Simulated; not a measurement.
Start of a relaxation of monoclinic HfO2 with Si, 48 sites, prepared with a machine-learned potential:

```xyz
48
Lattice="10.3230 0.0000 0.0000 0.0000 10.4240 0.0000 -0.8983 0.0000 5.2765" Properties=species:S:1:pos:R:3 pbc="T T T"
Si     0.5206     2.3379     3.6826
Hf     0.7987     7.6186     3.7424
Hf     5.9514     2.3618     3.7300
Hf     5.9280     7.5914     3.7146
Hf     3.5031     2.7942     1.5121
Hf     3.4797     8.0404     1.5749
Hf     8.6253     2.8581     1.5329
Hf     8.6275     8.0741     1.5278
Hf     2.9721     4.9071     4.0660
Hf     2.9748    10.2396     4.2934
Hf     8.2067     4.9797     4.1526
Hf     8.2735    10.2566     4.2002
Hf     1.2293     0.2926     1.2619
Hf     1.1799     5.5073     1.0678
Hf     6.4089     0.2054     1.0856
Hf     6.3413     5.4273     1.0148
O     -0.2981     1.1193     4.5794
O     -0.4404     6.1450     4.4384
O      4.7356     0.9091     4.4987
O      4.7114     6.0763     4.4317
O      4.6287     4.2348     0.6610
O      4.7596     9.4312     0.7753
O      9.8210     4.3304     0.7675
O      9.8719     9.5994     0.7833
O      4.2602     3.4904     3.3595
O      4.2379     8.7418     3.4198
O      9.4696     3.4660     3.4286
O      9.4444     8.8163     3.3958
O      0.0235     1.7845     2.0154
O      0.0264     6.9748     1.8266
O      5.2615     1.6840     1.8749
O      5.1746     6.8732     1.8366
O      1.3802     3.4550     4.7693
O      1.4505     9.0034     5.1913
O      6.6085     3.8806     5.1027
O      6.6908     9.1041     5.0972
O      2.9772     1.0413     0.5774
O      2.8041     6.4281     0.1113
O      7.9963     1.3450     0.1572
O      7.9327     6.5503     0.1276
O      2.0326     1.4072     3.1448
O      2.3364     6.5524     2.7723
O      7.5784     1.2901     2.8089
O      7.5330     6.5119     2.7692
O      2.0558     4.0857     2.2409
O      1.9308     9.2286     2.5615
O      7.0960     3.9609     2.4754
O      7.0819     9.1631     2.4776
```

Level of theory: PBE (plane waves to 420 eV, PAW). Spin–orbit coupling is left out. Its k-point mesh 2×2×4, Fermi–Dirac width 0.01 eV.

Held fixed: nothing of the cell; free forces relaxed under 0.03 eV/Å.

### Question
What does it relax into, and how much energy is released?

### Answer
The energy falls by 0.180 eV, and the end has space group P1.

```xyz
48
Lattice="10.2987 -0.0563 -0.0146 -0.0568 10.3362 -0.0765 -0.9037 -0.0338 5.2953" Properties=species:S:1:pos:R:3 pbc="T T T"
Si     0.4953     2.2877     3.6745
Hf     0.7517     7.5098     3.7018
Hf     5.9091     2.2817     3.7276
Hf     5.8551     7.4732     3.6723
Hf     3.4908     2.7583     1.4580
Hf     3.4317     7.9428     1.4916
Hf     8.5907     2.7763     1.5050
Hf     8.5735     7.9486     1.4524
Hf     2.9266     4.8097     4.0223
Hf     2.8931    10.1070     4.2093
Hf     8.1334     4.8751     4.1099
Hf     8.1750    10.0945     4.1064
Hf     1.2196     0.2696     1.2781
Hf     1.1577     5.4275     1.0319
Hf     6.4017     0.1605     1.0952
Hf     6.3204     5.3447     0.9921
O     -0.3242     1.0987     4.6052
O     -0.4979     6.0809     4.4319
O      4.6782     0.8900     4.5396
O      4.6459     6.0068     4.4284
O      4.6298     4.1607     0.5993
O      4.7210     9.2948     0.6705
O      9.7877     4.2149     0.7075
O      9.8062     9.4295     0.6757
O      4.2633     3.4594     3.3031
O      4.1935     8.6580     3.3377
O      9.4472     3.3888     3.4160
O      9.3979     8.6797     3.3174
O     -0.0230     1.7303     2.0418
O     -0.0271     6.8701     1.7923
O      5.2040     1.6046     1.8771
O      5.0981     6.7558     1.8037
O      1.3857     3.3905     4.7595
O      1.3802     8.8839     5.1536
O      6.5481     3.7796     5.0976
O      6.5907     8.9578     5.0585
O      2.9572     1.0078     0.5725
O      2.7726     6.3576     0.0487
O      7.9829     1.2909     0.1242
O      7.9105     6.4540     0.0470
O      2.0021     1.3529     3.1552
O      2.2993     6.4429     2.7202
O      7.5402     1.2165     2.7851
O      7.4741     6.3890     2.6928
O      2.0014     3.9817     2.2193
O      1.8663     9.1058     2.4989
O      7.0596     3.8690     2.4560
O      7.0194     9.0375     2.4350
```
